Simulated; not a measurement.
The parent structure is BaTiO$_{3}$ in the cubic perovskite structure (space group Pm-3m, No. 221).

```xyz
5
Lattice="4.0192 0.0000 0.0000 0.0000 4.0192 0.0000 0.0000 0.0000 4.0192" Properties=species:S:1:pos:R:3 pbc="T T T"
Ba     0.0000     0.0000     0.0000
Ti     2.0096     2.0096     2.0096
O      2.0096     0.0000     2.0096
O      0.0000     2.0096     2.0096
O      2.0096     2.0096     0.0000
```

Cartesian axes are those of the cell as printed.

All numbers come from PBE (plane waves to 420 eV, PAW, no SOC).

Strains are applied to the cell and any free atomic positions relax; under biaxial strain the out-of-plane vector relaxes too.

One change was made to it. Results:

The band gap is nearly the same (1.78 eV against 1.79 eV); the pressure (mean of the normal stresses, compression positive) goes from zero to 1.23 GPa; the energy goes up by 0.7 meV/atom.

Name the change that was made.
A. biaxial strain −2.00 %, plane normal [111], relaxed out of plane
B. biaxial strain −1.50 %, plane normal [111], relaxed out of plane
C. biaxial strain −0.50 %, plane normal [111], relaxed out of plane
D. biaxial strain −1.00 %, plane normal [111], relaxed out of plane

C, biaxial strain −0.50 %, plane normal [111], relaxed out of plane. For comparison, the energy relative to the base in the other runs: biaxial strain −1.50 %, plane normal [111], relaxed out of plane gives +6.8 meV/atom; biaxial strain −2.00 %, plane normal [111], relaxed out of plane gives +12 meV/atom; biaxial strain −1.00 %, plane normal [111], relaxed out of plane gives +3.0 meV/atom.

Stability against distortions was not tested. All final runs are without spin polarisation. Many cubic perovskites are stable only at high temperature; tilts and polar distortions were not tested. This is not the structure that BaTiO3 has at room temperature and ambient pressure.

The program is a first-principles code.
